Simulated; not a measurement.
Structure of molten Ga$_{24}$O$_{35}$ (periodic cell): The frame is taken from the liquid, at a set temperature of 2400 K (mean kinetic temperature of the stretch 2416 K), run with the CHGNet potential and a short-range wall. O atoms were pushed apart under 1.9 Å during the dynamics, to hinder bonds among them. The volume is set by the preparation, not predicted. It is a model cell: composition and starting density were chosen by hand, and all elements were melted together. Formal charges leave 2 electrons over. The stretch lasted under a few ps.

```
CELL_PARAMETERS angstrom
      9.21649     0.00000     0.00000
      0.00000     9.21649     0.00000
      0.00000     0.00000     9.21649
ATOMIC_POSITIONS crystal
  Ga 0.49961 0.77639 0.66799
  Ga 0.99481 0.14230 0.03313
  Ga 0.86737 0.19658 0.72504
  Ga 0.05185 0.44433 0.86895
  Ga 0.75692 0.53137 0.69587
  Ga 0.47640 0.80225 0.04012
  Ga 0.26345 0.23698 0.77119
  Ga 0.98787 0.80393 0.79853
  Ga 0.44042 0.47414 0.96357
  Ga 0.72607 0.42504 0.04951
  Ga 0.23918 0.35439 0.14835
  Ga 0.27786 0.53247 0.59511
  Ga 0.41217 0.20645 0.49172
  Ga 0.73771 0.01151 0.50885
  Ga 0.22908 0.82149 0.53497
  Ga 0.64089 0.61677 0.36788
  Ga 0.05417 0.15716 0.33891
  Ga 0.81888 0.89996 0.22601
  Ga 0.11645 0.70792 0.07724
  Ga 0.95357 0.72832 0.41165
  Ga 0.73631 0.96426 0.87218
  Ga 0.41923 0.92929 0.33188
  Ga 0.28197 0.05339 0.15881
  Ga 0.85808 0.35845 0.40137
  O  0.68361 0.10125 0.72651
  O  0.08015 0.47074 0.07967
  O  0.02834 0.85463 0.58398
  O  0.35667 0.10145 0.64478
  O  0.31642 0.69710 0.68287
  O  0.76370 0.35213 0.59808
  O  0.39228 0.39403 0.51561
  O  0.25797 0.84279 0.27281
  O  0.15141 0.64824 0.42383
  O  0.42554 0.97716 0.05666
  O  0.01369 0.02586 0.19403
  O  0.86449 0.33067 0.92901
  O  0.72807 0.96560 0.08305
  O  0.13679 0.83516 0.93626
  O  0.92507 0.73439 0.20325
  O  0.56488 0.10430 0.39047
  O  0.78782 0.83940 0.43250
  O  0.16141 0.20611 0.03304
  O  0.04260 0.30979 0.71703
  O  0.23739 0.14678 0.35346
  O  0.37116 0.64867 0.01638
  O  0.58850 0.73761 0.20802
  O  0.61423 0.63291 0.58879
  O  0.42820 0.33465 0.07451
  O  0.83487 0.57133 0.42145
  O  0.27808 0.42318 0.81837
  O  0.92514 0.05477 0.87509
  O  0.00505 0.32509 0.25281
  O  0.70474 0.40859 0.24594
  O  0.42322 0.86539 0.49585
  O  0.88908 0.12879 0.44716
  O  0.81756 0.84321 0.73673
  O  0.62858 0.51936 0.87447
  O  0.54708 0.89329 0.82612
  O  0.90160 0.57839 0.83988
```

Calculation: PBE, scalar-relativistic without spin-orbit coupling (plane waves to 420 eV, PAW). Sampling: the zone centre alone; Fermi-Dirac width 0.1 eV; no spin polarisation.

What static pressure (without the ions' kinetic part) does the frame have on this sampling and cutoff?

4.97 GPa

List the forces that the calculation returns.


```json
[
 {"atom": "Ga1", "Fx": "1.80", "Fy": "1.07", "Fz": "1.75"},
 {"atom": "Ga2", "Fx": "-6.86", "Fy": "-0.98", "Fz": "-0.39"},
 {"atom": "Ga3", "Fx": "-0.95", "Fy": "1.71", "Fz": "0.53"},
 {"atom": "Ga4", "Fx": "-1.53", "Fy": "0.03", "Fz": "1.25"},
 {"atom": "Ga5", "Fx": "-0.42", "Fy": "-0.16", "Fz": "0.67"},
 {"atom": "Ga6", "Fx": "2.80", "Fy": "-1.49", "Fz": "-1.09"},
 {"atom": "Ga7", "Fx": "-0.61", "Fy": "-2.60", "Fz": "-1.65"},
 {"atom": "Ga8", "Fx": "2.05", "Fy": "-0.37", "Fz": "-0.17"},
 {"atom": "Ga9", "Fx": "0.96", "Fy": "4.59", "Fz": "-4.85"},
 {"atom": "Ga10", "Fx": "1.20", "Fy": "-0.22", "Fz": "-1.04"},
 {"atom": "Ga11", "Fx": "-1.23", "Fy": "1.45", "Fz": "0.51"},
 {"atom": "Ga12", "Fx": "-0.80", "Fy": "-1.98", "Fz": "-1.69"},
 {"atom": "Ga13", "Fx": "1.15", "Fy": "-0.94", "Fz": "-1.17"},
 {"atom": "Ga14", "Fx": "-1.65", "Fy": "1.90", "Fz": "2.14"},
 {"atom": "Ga15", "Fx": "-2.77", "Fy": "-0.70", "Fz": "-0.73"},
 {"atom": "Ga16", "Fx": "0.78", "Fy": "-0.21", "Fz": "-0.56"},
 {"atom": "Ga17", "Fx": "-3.34", "Fy": "-1.18", "Fz": "0.99"},
 {"atom": "Ga18", "Fx": "1.00", "Fy": "-0.71", "Fz": "0.42"},
 {"atom": "Ga19", "Fx": "-0.46", "Fy": "-1.65", "Fz": "2.55"},
 {"atom": "Ga20", "Fx": "2.97", "Fy": "-1.32", "Fz": "0.93"},
 {"atom": "Ga21", "Fx": "-1.55", "Fy": "-0.29", "Fz": "0.90"},
 {"atom": "Ga22", "Fx": "4.24", "Fy": "1.82", "Fz": "-4.63"},
 {"atom": "Ga23", "Fx": "-2.43", "Fy": "-0.38", "Fz": "-1.24"},
 {"atom": "Ga24", "Fx": "-1.66", "Fy": "1.23", "Fz": "-0.38"},
 {"atom": "O25", "Fx": "1.31", "Fy": "0.59", "Fz": "-2.31"},
 {"atom": "O26", "Fx": "2.11", "Fy": "3.38", "Fz": "-1.89"},
 {"atom": "O27", "Fx": "2.71", "Fy": "-0.10", "Fz": "-0.07"},
 {"atom": "O28", "Fx": "-1.91", "Fy": "0.83", "Fz": "2.57"},
 {"atom": "O29", "Fx": "-0.71", "Fy": "0.87", "Fz": "0.97"},
 {"atom": "O30", "Fx": "1.23", "Fy": "0.05", "Fz": "-0.32"},
 {"atom": "O31", "Fx": "-0.39", "Fy": "1.74", "Fz": "-0.15"},
 {"atom": "O32", "Fx": "-1.47", "Fy": "0.94", "Fz": "-1.62"},
 {"atom": "O33", "Fx": "0.95", "Fy": "-0.99", "Fz": "1.88"},
 {"atom": "O34", "Fx": "-1.04", "Fy": "4.11", "Fz": "0.97"},
 {"atom": "O35", "Fx": "-0.46", "Fy": "-0.97", "Fz": "-0.07"},
 {"atom": "O36", "Fx": "-0.15", "Fy": "-1.59", "Fz": "1.63"},
 {"atom": "O37", "Fx": "-1.71", "Fy": "1.46", "Fz": "-3.25"},
 {"atom": "O38", "Fx": "-1.08", "Fy": "0.07", "Fz": "-1.43"},
 {"atom": "O39", "Fx": "2.41", "Fy": "-0.62", "Fz": "-0.74"},
 {"atom": "O40", "Fx": "-0.72", "Fy": "-1.10", "Fz": "0.39"},
 {"atom": "O41", "Fx": "-1.81", "Fy": "1.21", "Fz": "-1.91"},
 {"atom": "O42", "Fx": "6.97", "Fy": "0.34", "Fz": "-0.98"},
 {"atom": "O43", "Fx": "1.95", "Fy": "-1.31", "Fz": "-0.59"},
 {"atom": "O44", "Fx": "5.14", "Fy": "0.11", "Fz": "-0.35"},
 {"atom": "O45", "Fx": "-2.22", "Fy": "-1.19", "Fz": "0.03"},
 {"atom": "O46", "Fx": "-0.04", "Fy": "0.08", "Fz": "1.76"},
 {"atom": "O47", "Fx": "-0.51", "Fy": "-0.04", "Fz": "-1.11"},
 {"atom": "O48", "Fx": "-0.90", "Fy": "-3.82", "Fz": "3.70"},
 {"atom": "O49", "Fx": "0.01", "Fy": "-1.55", "Fz": "1.08"},
 {"atom": "O50", "Fx": "0.32", "Fy": "1.64", "Fz": "-0.01"},
 {"atom": "O51", "Fx": "1.06", "Fy": "0.01", "Fz": "-0.94"},
 {"atom": "O52", "Fx": "-0.43", "Fy": "0.14", "Fz": "1.85"},
 {"atom": "O53", "Fx": "-0.54", "Fy": "0.53", "Fz": "-0.04"},
 {"atom": "O54", "Fx": "0.69", "Fy": "-2.30", "Fz": "6.13"},
 {"atom": "O55", "Fx": "-0.26", "Fy": "1.20", "Fz": "0.93"},
 {"atom": "O56", "Fx": "-2.45", "Fy": "-0.77", "Fz": "-0.47"},
 {"atom": "O57", "Fx": "-0.96", "Fy": "-1.06", "Fz": "1.91"},
 {"atom": "O58", "Fx": "-1.49", "Fy": "-2.48", "Fz": "0.86"},
 {"atom": "O59", "Fx": "1.72", "Fy": "1.95", "Fz": "-1.49"}
]
```
(forces in eV/Å)
